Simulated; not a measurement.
O vacancy + F interstitial in alpha quartz: one set of geometries, relaxed with PBE, evaluated (PAW, plane waves to 420 eV, 500 eV under r2SCAN) with PBE, r2SCAN.

Set-up: 72-site cell; 2×2×2 Γ-centred k-points; start: the O site; off centre in the vacancy; charged states image-corrected; energies good to tenths of an eV; relaxed from one start, so a lower configuration may exist; flagged in the runs: a host whose relaxation on this sampling wasn't shown to rest, a strain field that reaches the edge of the cell.

| quantity | PBE | r2SCAN |
|---|---|---|
| host gap (eV) | 5.68 | 6.32 |
| ε(+1/0) above the VBM (eV), not thermodynamic with PBE or r2SCAN | 4.20 | 4.60 |
| ε(0/−1) above the VBM (eV), not thermodynamic with PBE or r2SCAN | 3.52 | 4.12 |
| neutral formation energy against F2 molecule in a box, O2 molecule in a box (eV) | 2.84 | 2.91 |
| largest moment on one atom at charge 0 (μB) | 0.11 | 0.11 |

PBE narrows the gap by 0.64 eV against r2SCAN, the highest level run, and puts the levels 0.50 eV lower above the valence-band maximum on average.

The program is a quantum-chemistry and plane-wave code.
